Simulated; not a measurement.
Take MoSe$_{2}$ in the 2H-MoS2 type structure (space group P6_3/mmc, No. 194; a = 3.2278 Å, c = 12.3469 Å) as the base.

Now apply this change: the layers are restacked (two layers a cell, second turned by 180° and shifted by [0, 0], start P6_3/mmc; shifts [u, v] are in units of the layer's in-plane vectors (at 120° in hexagonal layers), while a₁, a₂ are such vectors taken at 60°) and relaxed. This stacking is the base's own, so the structure comes out unchanged.

Levels (PAW): PBEsol-D3(BJ) (420 eV, without spin-orbit coupling); PBEsol+SOC (420 eV, noncollinear with spin-orbit coupling).

The geometry is relaxed with PBEsol-D3(BJ).

| Item | Value |
|---|---|
| PBEsol-D3(BJ) valence-band top at Γ | 0.00, -0.52, -1.48 eV |
| PBEsol-D3(BJ) smallest direct gap | 1.54 eV |
| PBEsol-D3(BJ) width of the top valence band | 1.53 eV |

Problem. What does PBEsol+SOC give at this geometry for the electron mass, valence-band top at Γ, smallest direct gap and width of the top valence band?

Solution. The electron mass (principal values) comes out as 0.39, 0.41, 0.58 mₑ; the valence-band top at Γ (three highest Kramers pairs, from the VBM) goes from 0.00, -0.52, -1.48 eV to 0.00, -0.54, -1.44 eV; the smallest direct gap drops by 0.07 eV, from 1.54 eV to 1.47 eV; the width of the top valence band drops by 0.04 eV (1.53 eV → 1.49 eV).

Some levels are single points on a geometry relaxed with another level. The spin-orbit shifts are approximate. Masses are band curvatures over ±0.01 Å⁻¹ around the edge. One number stands for values within 4 % of each other. Relaxations can't break the symmetry they start with, and stability was not tested.
